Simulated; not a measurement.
ZnAl2O4 (0 0 1) on zinc-blende InP (0 0 1) (film strained to the substrate, started from cuts of the bulks and a machine-learned relaxation; slabs In12P10 and Al16O32Zn8, which can lie off the formulas)

A periodic stack without vacuum, ZnAl2O4 (0 0 1) on zinc-blende InP (0 0 1) (film strained to the substrate, started from cuts of the bulks and a machine-learned relaxation; slabs In12P10 and Al16O32Zn8, which can lie off the formulas): substrate slab In12P10, film Al16O32Zn8, surface cells [[0, -1], [2, 1]] and [[1, 0], [1, 1]], film strained by +3.1 and +3.1 %, outermost planes In/In and AlO/Zn as cut, which need not be the usual terminations and can put a slab off its formula.

The start was prepared with a machine-learned potential, and the result is one local minimum, with the in-plane cell held and forces under 0.04 eV/Å; the film can end far from its bulk form.

Level used: PBE (plane waves to 420 eV, PAW). No spin–orbit coupling; PBE gaps are too small against experiment. Its k-point mesh 4×4×1, Fermi–Dirac width 0.05 eV.

```
Item                                                                                                                                                         Result
--------------------------------------------------------------------------------  ---------------------------------------------------------------------------------
interface area                                                                                                                                              35.5 Å²
period                                                                                                                                                      34.25 Å
heights between the nearest atoms of the two slabs at the two interfaces                                                                            1.71 and 2.48 Å
In–O contacts across the interfaces within 1.22 times the sum of covalent radii                                                                      2, mean 2.24 Å
In–Zn contacts across the interfaces within 1.22 times the sum of covalent radii                                                                     1, mean 2.57 Å
Al–In contacts across the interfaces within 1.22 times the sum of covalent radii                                                                     1, mean 3.18 Å
PBE gap of the stack on the mesh, by band count                                                                                                             1.14 eV
two interfaces                                                                                                                                               unlike
spin-polarised check at this geometry                                                                                                       falls back to no moment
band offsets                                                                      not given, since the film is too thin to average or its bulk reference is missing
```

```
CELL_PARAMETERS angstrom
      5.95999     0.00008    -0.01022
      0.00008     5.95930     0.09129
     -1.05345     2.02756    34.28415
ATOMIC_POSITIONS crystal
  In 0.18853 0.89328 0.12638
  In 0.66840 0.37656 0.12630
  In 0.69545 0.89432 0.03722
  In 0.04107 0.53927 0.04973
  In 0.21841 0.81234 0.30031
  In 0.70427 0.30545 0.30095
  In 0.70170 0.84261 0.21343
  In 0.18859 0.35131 0.21354
  In 0.32488 0.80525 0.46270
  In 0.61965 0.15193 0.47535
  In 0.74538 0.77057 0.38785
  In 0.21347 0.27444 0.38780
  P  0.92095 0.15167 0.08255
  P  0.42275 0.65485 0.08169
  P  0.95296 0.07830 0.25754
  P  0.45414 0.57755 0.25671
  P  0.43736 0.11505 0.17188
  P  0.93691 0.61634 0.16822
  P  0.97320 0.01398 0.43436
  P  0.49657 0.49240 0.42926
  P  0.46878 0.03752 0.34601
  P  0.97079 0.54192 0.34243
  Al 0.02917 0.93974 0.53297
  Al 0.77888 0.17092 0.58678
  Al 0.03013 0.45094 0.53376
  Al 0.28891 0.17102 0.58592
  Al 0.54343 0.39617 0.64434
  Al 0.30512 0.62106 0.70229
  Al 0.54349 0.89577 0.64431
  Al 0.80363 0.62104 0.70232
  Al 0.06533 0.84707 0.75968
  Al 0.82698 0.07110 0.81778
  Al 0.06531 0.34518 0.75967
  Al 0.32541 0.07115 0.81780
  Al 0.58694 0.29246 0.87515
  Al 0.33141 0.52496 0.92844
  Al 0.58671 0.80005 0.87512
  Al 0.86137 0.52556 0.92885
  O  0.23913 0.69651 0.52529
  O  0.03248 0.38630 0.58687
  O  0.83164 0.69617 0.52751
  O  0.03248 0.95629 0.58640
  O  0.53536 0.38874 0.58854
  O  0.22818 0.19709 0.53127
  O  0.53551 0.95149 0.58837
  O  0.81284 0.19854 0.52985
  O  0.75846 0.14664 0.64229
  O  0.55379 0.83852 0.70006
  O  0.32916 0.14677 0.64188
  O  0.55378 0.40542 0.70003
  O  0.05499 0.83667 0.70436
  O  0.75932 0.64494 0.64705
  O  0.05498 0.40327 0.70434
  O  0.32846 0.64501 0.64691
  O  0.28120 0.59697 0.75775
  O  0.07559 0.28789 0.81521
  O  0.84851 0.59698 0.75774
  O  0.07560 0.85660 0.81523
  O  0.57674 0.28502 0.81986
  O  0.28233 0.09503 0.76219
  O  0.57666 0.85501 0.81989
  O  0.84927 0.09501 0.76216
  O  0.80442 0.04726 0.87381
  O  0.59627 0.73339 0.93139
  O  0.36882 0.04730 0.87376
  O  0.59648 0.31035 0.93197
  O  0.09846 0.72677 0.93516
  O  0.80076 0.54551 0.87579
  O  0.09783 0.31742 0.93571
  O  0.37300 0.54533 0.87554
  Zn 0.54407 0.68310 0.55454
  Zn 0.03758 0.65894 0.61715
  Zn 0.05009 0.13375 0.67271
  Zn 0.55999 0.10867 0.73099
  Zn 0.57063 0.58328 0.78885
  Zn 0.08073 0.55935 0.84492
  Zn 0.09305 0.03362 0.90916
  Zn 0.60903 0.01183 0.96470
```
